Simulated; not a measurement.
## Point defect C on the O site (C_O) in wurtzite BeO

All values below come from PBE, PAW (plane waves to 420 eV). Cell: 96 sites, 3×2×2; final energies on a 2×2×2 shifted mesh. Site at the start: the O site. Charged cells carry a point-charge image correction with potential alignment at far atoms. Dielectric constants: PBE linear response of the host. These values are not converged in cell size to better than tenths of an eV.  Spin–orbit coupling is left out. Each state is the lowest found from its start.

| charge | moment (μB) | largest move off a lattice site (Å) | image correction with alignment (eV) | above the lowest spin state (eV) |
|---|---|---|---|---|
| +1 | 3.0 | 0.27 | 0.29 | 0.00 |
| 0 | 2.0 | 0.15 | 0.00 | 0.00 |
| 0 | not spin-polarised | 0.20 | 0.00 | 0.70 |
| −1 | 1.0 | 0.78 | 0.27 | 0.00 |
| −2 | not spin-polarised | 0.87 | 1.15 | 0.00 |

Starting moments that weren't kept: charge +1 began with 1 μB and ended with 3.0.

Transition levels above the valence-band maximum: ε(+1/0) = 1.77 eV; ε(0/−1) = 3.01 eV; ε(−1/−2) = 3.76 eV. On the lower envelope of the bound states, inside the gap: (+1/0) at 1.77 eV; (0/−1) at 3.01 eV; (−1/−2) at 3.76 eV.

Flagged in the runs: a doubtful potential alignment, a host whose relaxation on this sampling wasn't shown to rest, a strain field that reaches the edge of the cell.
